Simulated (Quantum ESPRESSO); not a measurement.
Input and output of a self-consistent single point for Sr₃Mg (Fm-3m, 4 atoms in the cell) (Quantum ESPRESSO)

Level of theory: PBEsol, PseudoDojo standard norm-conserving (PBESOL) pseudopotentials (plane waves; Quantum ESPRESSO).

This input was run:

```fortran
&control
   calculation = 'scf',
   prefix = 'Sr3Mg',
   outdir = './out',
   pseudo_dir = './',
   tprnfor = .true.,
   tstress = .true.,
/
&system
   ibrav = 0,
   nat = 4,
   ntyp = 2,
   ecutwfc = 85,
   occupations = 'smearing',
   smearing = 'marzari-vanderbilt',
   degauss = 0.0073499,
/
&electrons
   conv_thr = 1.0d-9,
/
ATOMIC_SPECIES
Sr    87.6200  Sr.upf
Mg    24.3050  Mg.upf
CELL_PARAMETERS angstrom
   0.0000000000     4.4459300000     4.4459300000
   4.4459300000     0.0000000000     4.4459300000
   4.4459300000     4.4459300000     0.0000000000
ATOMIC_POSITIONS crystal
Sr    0.5000000000    0.5000000000    0.5000000000
Sr    0.7500000000    0.7500000000    0.7500000000
Sr    0.2500000000    0.2500000000    0.2500000000
Mg    0.0000000000    0.0000000000    0.0000000000
K_POINTS automatic
5 5 5  0 0 0
```

The program printed (abridged):

```
     Message from routine setup:
     using ibrav=0 with symmetry is DISCOURAGED, use correct ibrav instead
     G-vector sticks info
     --------------------
     sticks:   dense  smooth     PW     G-vecs:    dense   smooth      PW
     Sum        3295    3295    913               125373   125373   18149

     bravais-lattice index     =            0
     lattice parameter (alat)  =      11.8816  a.u.
     unit-cell volume          =    1186.0813 (a.u.)^3
     number of atoms/cell      =            4
     number of atomic types    =            2
     number of electrons       =        40.00
     number of Kohn-Sham states=           24
     kinetic-energy cutoff     =      85.0000  Ry
     charge density cutoff     =     340.0000  Ry
     scf convergence threshold =      1.0E-09
     mixing beta               =       0.7000
     number of iterations used =            8  plain     mixing
     Exchange-correlation= PBESOL
                           (   1   4  10   8   0   0   0)

     crystal axes: (cart. coord. in units of alat)
               a(1) = (   0.000000   0.707107   0.707107 )
               a(2) = (   0.707107   0.000000   0.707107 )
               a(3) = (   0.707107   0.707107   0.000000 )

     reciprocal axes: (cart. coord. in units 2 pi/alat)
               b(1) = ( -0.707107  0.707107  0.707107 )
               b(2) = (  0.707107 -0.707107  0.707107 )
               b(3) = (  0.707107  0.707107 -0.707107 )

     ./Sr.upf
     Pseudo is Norm-conserving + core correction, Zval = 10.0
     Using radial grid of 1834 points,  6 beta functions with:

     ./Mg.upf
     Pseudo is Norm-conserving, Zval = 10.0
     Using radial grid of 1510 points,  4 beta functions with:

     atomic species   valence    mass     pseudopotential
     Sr               10.00    87.62000     Sr( 1.00)
     Mg               10.00    24.30500     Mg( 1.00)

     48 Sym. Ops., with inversion, found

   Cartesian axes

     site n.     atom                  positions (alat units)
         1        Sr     tau(   1) = (   0.7071068   0.7071068   0.7071068  )
         2        Sr     tau(   2) = (   1.0606602   1.0606602   1.0606602  )
         3        Sr     tau(   3) = (   0.3535534   0.3535534   0.3535534  )
         4        Mg     tau(   4) = (   0.0000000   0.0000000   0.0000000  )

     number of k points=    10  Marzari-Vanderbilt smearing, width (Ry)=  0.0073
                       cart. coord. in units 2pi/alat
        k(    1) = (   0.0000000   0.0000000   0.0000000), wk =   0.0160000
        k(    2) = (   0.1414214   0.1414214  -0.1414214), wk =   0.1280000
        k(    3) = (   0.2828427   0.2828427  -0.2828427), wk =   0.1280000
   [... 7 lines left out ...]

     Dense  grid:   125373 G-vectors     FFT dimensions: (  72,  72,  72)

     Initial potential from superposition of free atoms

     starting charge      39.9759, renormalised to      40.0000

     Self-consistent Calculation

     iteration #  1     ecut=    85.00 Ry     beta= 0.70
     Davidson diagonalization with overlap
     ethr =  1.00E-02,  avg # of iterations =  5.8

     Threshold (ethr) on eigenvalues was too large:
     Diagonalizing with lowered threshold

     Davidson diagonalization with overlap
     ethr =  2.93E-05,  avg # of iterations = 10.2

     total energy              =    -323.79087790 Ry
     estimated scf accuracy    <       0.01062404 Ry

     iteration #  2     ecut=    85.00 Ry     beta= 0.70
     Davidson diagonalization with overlap
     ethr =  2.66E-05,  avg # of iterations =  2.4

     total energy              =    -323.79184930 Ry
     estimated scf accuracy    <       0.00257206 Ry

     iteration #  3     ecut=    85.00 Ry     beta= 0.70
     Davidson diagonalization with overlap
     ethr =  6.43E-06,  avg # of iterations =  4.1

     total energy              =    -323.79226601 Ry
     estimated scf accuracy    <       0.00039854 Ry

   [... 2 blocks of this kind left out ...]

     iteration #  6     ecut=    85.00 Ry     beta= 0.70
     Davidson diagonalization with overlap
     c_bands:  1 eigenvalues not converged
     ethr =  1.80E-09,  avg # of iterations =  4.9

     total energy              =    -323.79234433 Ry
     estimated scf accuracy    <       0.00000004 Ry

     iteration #  7     ecut=    85.00 Ry     beta= 0.70
     Davidson diagonalization with overlap
     ethr =  9.65E-11,  avg # of iterations =  3.8

     End of self-consistent calculation

          k = 0.0000 0.0000 0.0000 ( 15593 PWs)   bands (ev):

   -70.3905 -37.3392 -37.3392 -37.3392 -30.9325 -30.7569 -30.7526 -12.9999
   -12.9999 -12.9999 -12.8033 -12.8033 -12.8033 -12.7016 -12.7016 -12.7016
     1.2577   5.4425   5.4425   5.4425   5.6150   5.6150   6.4831   6.4831

          k = 0.1414 0.1414-0.1414 ( 15713 PWs)   bands (ev):

   -70.3905 -37.3392 -37.3392 -37.3392 -30.9315 -30.7571 -30.7533 -13.0080
   -13.0080 -13.0045 -12.7930 -12.7930 -12.7783 -12.7242 -12.7039 -12.7039
     1.5374   4.6871   5.3083   5.3083   5.9334   5.9334   6.1223   6.5015

   [... 8 blocks of this kind left out ...]

     the Fermi energy is     5.4379 ev

!    total energy              =    -323.79234434 Ry
     estimated scf accuracy    <          5.7E-10 Ry
     smearing contrib. (-TS)   =      -0.00059127 Ry
     internal energy E=F+TS    =    -323.79175307 Ry

     The total energy is F=E-TS. E is the sum of the following terms:
     one-electron contribution =    -172.70641685 Ry
     hartree contribution      =      87.25712317 Ry
     xc contribution           =     -65.07842630 Ry
     ewald contribution        =    -173.26403309 Ry

     convergence has been achieved in   7 iterations

     Forces acting on atoms (cartesian axes, Ry/au):

     atom    1 type  1   force =     0.00000000    0.00000000    0.00000000
   [... zero for the other atoms too ...]

     Total force =     0.000000     Total SCF correction =     0.000000

          total   stress  (Ry/bohr**3)                   (kbar)     P=       -7.77
  -0.00005285   0.00000000   0.00000000           -7.77        0.00        0.00
   0.00000000  -0.00005285   0.00000000            0.00       -7.77        0.00
   0.00000000   0.00000000  -0.00005285            0.00        0.00       -7.77

   JOB DONE.
```

The run converged in 7 iterations.

The starting cell comes from a database of computed structures (which also holds hypothetical and non-ambient phases and stackings), without a prior relaxation at this level.

Cost on one core of a shared machine: roughly 40 s.
